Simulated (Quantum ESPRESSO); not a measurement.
## Input and output of a self-consistent single point for CoPS3 (C2/m, 10 atoms in the cell) (Quantum ESPRESSO)

Level of theory: PBEsol, PSlibrary ultrasoft (PBE) pseudopotentials (plane waves; Quantum ESPRESSO).

Input as run:

```fortran
&control
   calculation = 'scf'
   outdir = './work'
   pseudo_dir = './'
   tprnfor = .true.
   tstress = .true.
/
&system
   ibrav = 0
   nat = 10
   ntyp = 3
   ecutwfc = 50
   ecutrho = 300
   occupations = 'smearing'
   smearing = 'gauss'
   degauss = 0.0073499
   nspin = 2
   starting_magnetization(1) = 0.333
   input_dft = 'pbesol'
/
&electrons
   conv_thr = 1.0d-10
   mixing_beta = 0.2
/
ATOMIC_SPECIES
Co    58.9332  Co.pbe-n-rrkjus_psl.1.0.0.UPF
P     30.9738  P.pbe-n-rrkjus_psl.1.0.0.UPF
S     32.0600  S.pbe-n-rrkjus_psl.1.0.0.UPF
ATOMIC_POSITIONS crystal
Co    0.3332800000    0.6667200000    0.5000000000
Co    0.6667200000    0.3332800000    0.5000000000
P     0.0556500000    0.0556500000    0.6643200000
P     0.9443500000    0.9443500000    0.3356800000
S     0.0727000000    0.4273800000    0.7173900000
S     0.9273000000    0.5726200000    0.2826100000
S     0.5726200000    0.9273000000    0.2826100000
S     0.4273800000    0.0727000000    0.7173900000
S     0.2811000000    0.2811000000    0.2818500000
S     0.7189000000    0.7189000000    0.7181500000
K_POINTS automatic
4 4 3  0 0 0
CELL_PARAMETERS angstrom
   2.8852100000    -4.9964350000     0.0000000000
   2.8852100000     4.9964350000     0.0000000000
  -1.9294720000     0.0000000000     6.5826680000
```

Output (repeated stretches shortened):

```
     file Co.pbe-n-rrkjus_psl.1.0.0.UPF: wavefunction(s)  3D renormalized

     Message from routine setup:
     using ibrav=0 with symmetry is DISCOURAGED, use correct ibrav instead
     G-vector sticks info
     --------------------
     sticks:   dense  smooth     PW     G-vecs:    dense   smooth      PW
     Sum        2455    1639    475               112359    61245    9743

     bravais-lattice index     =            0
     lattice parameter (alat)  =      10.9030  a.u.
     unit-cell volume          =    1280.7555 (a.u.)^3
     number of atoms/cell      =           10
     number of atomic types    =            3
     number of electrons       =        64.00
     number of Kohn-Sham states=           38
     kinetic-energy cutoff     =      50.0000  Ry
     charge density cutoff     =     300.0000  Ry
     scf convergence threshold =      1.0E-10
     mixing beta               =       0.2000
     number of iterations used =            8  plain     mixing
     Exchange-correlation= PBESOL
                           (   1   4  10   8   0   0   0)

     crystal axes: (cart. coord. in units of alat)
               a(1) = (   0.500067  -0.865987   0.000000 )
               a(2) = (   0.500067   0.865987   0.000000 )
               a(3) = (  -0.334418   0.000000   1.140914 )

     reciprocal axes: (cart. coord. in units 2 pi/alat)
               b(1) = (  0.999866 -0.577376  0.293075 )
               b(2) = (  0.999866  0.577376  0.293075 )
               b(3) = ( -0.000000  0.000000  0.876490 )

     ./Co.pbe-n-rrkjus_psl.1.0.0.UPF
     Pseudo is Ultrasoft + core correction, Zval =  9.0
     Using radial grid of 1193 points,  6 beta functions with:
     Q(r) pseudized with 0 coefficients

     ./P.pbe-n-rrkjus_psl.1.0.0.UPF
     Pseudo is Ultrasoft + core correction, Zval =  5.0
     Using radial grid of 1147 points,  6 beta functions with:
     Q(r) pseudized with 0 coefficients

   [... lines left out ...]
         3        P      tau(   3) = (  -0.1665030   0.0000000   0.7579319  )
         4        P      tau(   4) = (   0.8322195   0.0000000   0.3829820  )
         5        S      tau(   5) = (   0.0101656   0.3071481   0.8184802  )
         6        S      tau(   6) = (   0.6555510  -0.3071481   0.3224337  )
         7        S      tau(   7) = (   0.6555510   0.3071481   0.3224337  )
         8        S      tau(   8) = (   0.0101656  -0.3071481   0.8184802  )
         9        S      tau(   9) = (   0.1868821   0.0000000   0.3215666  )
        10        S      tau(  10) = (   0.4788344   0.0000000   0.8193473  )

     number of k points=    17  Gaussian smearing, width (Ry)=  0.0073
                       cart. coord. in units 2pi/alat
        k(    1) = (   0.0000000   0.0000000   0.0000000), wk =   0.0208333
        k(    2) = (   0.0000000   0.0000000   0.2921634), wk =   0.0416667
        k(    3) = (   0.2499664   0.1443440   0.0732686), wk =   0.0833333
   [... 14 lines left out ...]

     Dense  grid:   112359 G-vectors     FFT dimensions: (  64,  64,  72)

     Smooth grid:    61245 G-vectors     FFT dimensions: (  50,  50,  60)

     Initial potential from superposition of free atoms

     starting charge      63.9989, renormalised to      64.0000
     Self-consistent Calculation

     iteration #  1     ecut=    50.00 Ry     beta= 0.20
     Davidson diagonalization with overlap
     ethr =  1.00E-02,  avg # of iterations =  3.4

     total energy              =    -304.60477273 Ry
     estimated scf accuracy    <       2.14086471 Ry

     total magnetization       =     2.00 Bohr mag/cell
     absolute magnetization    =     2.11 Bohr mag/cell

     iteration #  2     ecut=    50.00 Ry     beta= 0.20
     Davidson diagonalization with overlap
     ethr =  3.35E-03,  avg # of iterations =  2.6

     total energy              =    -304.81730081 Ry
     estimated scf accuracy    <       3.36931822 Ry

     total magnetization       =     5.66 Bohr mag/cell
     absolute magnetization    =     5.85 Bohr mag/cell

     iteration #  3     ecut=    50.00 Ry     beta= 0.20
     Davidson diagonalization with overlap
     ethr =  3.35E-03,  avg # of iterations =  1.4

     total energy              =    -305.12201932 Ry
     estimated scf accuracy    <       0.15042976 Ry

   [... lines left out ...]
     ethr =  1.70E-13,  avg # of iterations =  6.0

     total energy              =    -305.16831903 Ry
     estimated scf accuracy    <          1.1E-10 Ry

     total magnetization       =     1.69 Bohr mag/cell
     absolute magnetization    =     1.86 Bohr mag/cell

     iteration # 27     ecut=    50.00 Ry     beta= 0.20
     Davidson diagonalization with overlap
     ethr =  1.70E-13,  avg # of iterations =  2.0

     Magnetic moment per site  (integrated on atomic sphere of radius R)
     atom   1 (R=0.168)  charge=  7.2953  magn=  0.6479
     atom   2 (R=0.168)  charge=  7.2953  magn=  0.6479
     atom   3 (R=0.148)  charge=  2.1339  magn=  0.0281
     atom   4 (R=0.148)  charge=  2.1339  magn=  0.0281
     atom   5 (R=0.148)  charge=  3.0900  magn=  0.0169
     atom   6 (R=0.148)  charge=  3.0900  magn=  0.0169
     atom   7 (R=0.148)  charge=  3.0900  magn=  0.0169
     atom   8 (R=0.148)  charge=  3.0900  magn=  0.0169
     atom   9 (R=0.148)  charge=  3.0895  magn=  0.0176
     atom  10 (R=0.148)  charge=  3.0895  magn=  0.0176
     End of self-consistent calculation

 ------ SPIN UP ------------

          k = 0.0000 0.0000 0.0000 (  7653 PWs)   bands (ev):

   -10.2150  -8.5860  -6.7998  -6.7983  -6.5831  -6.5807  -4.6135  -2.3473
    -0.5852  -0.2151  -0.1631   0.1336   0.1914   1.0198   2.4427   3.0790
     3.1027   3.2389   3.2592   3.2893   4.0102   4.0373   4.4230   4.9600
     4.9632   5.3587   5.3654   5.6738   5.7098   5.8390   5.8497   6.8957
     6.9991   7.5449   7.5687   8.2515   8.7041   9.6746

          k = 0.0000 0.0000 0.2922 (  7641 PWs)   bands (ev):

   -10.1856  -8.6493  -6.7995  -6.7986  -6.5833  -6.5804  -4.5787  -2.3633
    -0.3605  -0.2021  -0.1781   0.1468   0.1846   1.0194   2.4406   3.0952
     3.0973   3.1966   3.2735   3.2992   3.7207   4.0091   4.0235   4.9442
     4.9453   5.3602   5.3622   5.7098   5.8341   5.8469   5.9071   6.9139
     6.9849   7.5557   7.5793   8.3566   8.7657   9.6977

   [... 15 blocks of this kind left out ...]

 ------ SPIN DOWN ----------

          k = 0.0000 0.0000 0.0000 (  7653 PWs)   bands (ev):

   -10.1544  -8.5152  -6.7425  -6.7407  -6.5348  -6.5321  -4.5920  -2.2949
    -0.5069  -0.1449  -0.0913   0.1846   0.2405   1.0751   2.4748   3.3460
     3.4712   3.4764   3.4796   3.4858   4.0567   4.0782   4.4822   5.0556
     5.0640   5.8411   5.8490   6.0738   6.1937   6.2654   6.2737   7.5354
     7.6700   8.0574   8.0923   8.4097   8.7929   9.7459

          k = 0.0000 0.0000 0.2922 (  7641 PWs)   bands (ev):

   -10.1251  -8.5785  -6.7423  -6.7411  -6.5351  -6.5317  -4.5566  -2.3115
    -0.2823  -0.1304  -0.1079   0.1967   0.2351   1.0746   2.4743   3.3245
     3.4565   3.4663   3.4776   3.5021   3.8326   4.0551   4.0669   5.0414
     5.0421   5.8444   5.8448   6.1936   6.2543   6.2740   6.2920   7.5704
     7.6353   8.0783   8.0914   8.5181   8.8505   9.7649

   [... 15 blocks of this kind left out ...]

     the Fermi energy is     7.0790 ev

!    total energy              =    -305.16831903 Ry
     estimated scf accuracy    <          9.4E-12 Ry
     smearing contrib. (-TS)   =      -0.00149852 Ry
     internal energy E=F+TS    =    -305.16682051 Ry

   [... lines left out ...]

     total magnetization       =     1.69 Bohr mag/cell
     absolute magnetization    =     1.86 Bohr mag/cell

     convergence has been achieved in  27 iterations

     Forces acting on atoms (cartesian axes, Ry/au):

     atom    1 type  1   force =     0.00000000    0.00027118    0.00000000
     atom    2 type  1   force =     0.00000000   -0.00027118    0.00000000
     atom    3 type  2   force =    -0.00067967    0.00000000    0.00584275
     atom    4 type  2   force =     0.00067967    0.00000000   -0.00584275
     atom    5 type  3   force =     0.00765295    0.01233801   -0.01294681
     atom    6 type  3   force =    -0.00765295   -0.01233801    0.01294681
     atom    7 type  3   force =    -0.00765295    0.01233801    0.01294681
     atom    8 type  3   force =     0.00765295   -0.01233801   -0.01294681
     atom    9 type  3   force =     0.01383259    0.00000000    0.01332256
     atom   10 type  3   force =    -0.01383259    0.00000000   -0.01332256

     Total force =     0.048173     Total SCF correction =     0.000005

          total   stress  (Ry/bohr**3)                   (kbar)     P=      -28.69
  -0.00019642   0.00000000   0.00000306          -28.89        0.00        0.45
   0.00000000  -0.00019208   0.00000000            0.00      -28.26        0.00
   0.00000306   0.00000000  -0.00019665            0.45        0.00      -28.93

   JOB DONE.
```

The run converged in 27 iterations.

The starting cell comes from a database of computed structures (which also holds hypothetical and non-ambient phases and stackings), without a prior relaxation at this level. The moments shrank to a small part of their start, a low-spin state that need not be the lowest.

Cost on one core of a shared machine: roughly 8 min.
